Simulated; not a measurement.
By hand: surface energy of the W(100) slab, the mean of its two faces

We look at the surface energy of the W(100) slab, the mean of its two faces. Reaction: 10 W (bcc) → cell A.

A: a slab of W (bcc, Im-3m) cut along (100), 10 atoms, square cell of 3.18 Å (10.1 Å²), symmetry P4/nmm, 14.0 Å thick under 16 Å of vacuum, in-plane vectors held at the crystal's; planes from bottom to top: W × 10; all atoms within 0.5 Å of the crystal's sites; the 1×1 surface cell leaves no room for the c(2×2) reconstruction that clean W(100) takes on cooling, so these are energies of the unreconstructed surface; spin state with PBE: run without spin.

Setting: static, neutral cells (PAW) whose structures rest at the PBE level. The program runs with its default PAW set. Other levels take these structures. The lattices are those relaxed with PBE, so at other levels the solids can be strained, which can change the gap between the levels either way. A D3(BJ) dispersion term was computed beside PBE and is taken off; PBEsol was run without one. Spin-orbit coupling is left out.

Total energies of the cells in eV, at zero smearing width. They compare only within one column; the weights balance every element.

| cell | atoms | weight | PBE | PBEsol |
|---|---|---|---|---|
| A: W(100) slab | 10 | +1 | -103843.15698 | -102560.07065 |
| W (bcc) | 1 | −10 | -10384.82278 | -10256.55343 |

PBE: (-103843.15698) − 10 × (-10384.82278) = 5.0708 eV; dividing by 2 × 10.136 Å² and converting at 16.022 J/m² per eV/Å² gives 4.01 J/m².

PBEsol: (-102560.07065) − 10 × (-10256.55343) = 5.4637 eV; dividing by 2 × 10.136 Å² and converting at 16.022 J/m² per eV/Å² gives 4.32 J/m².
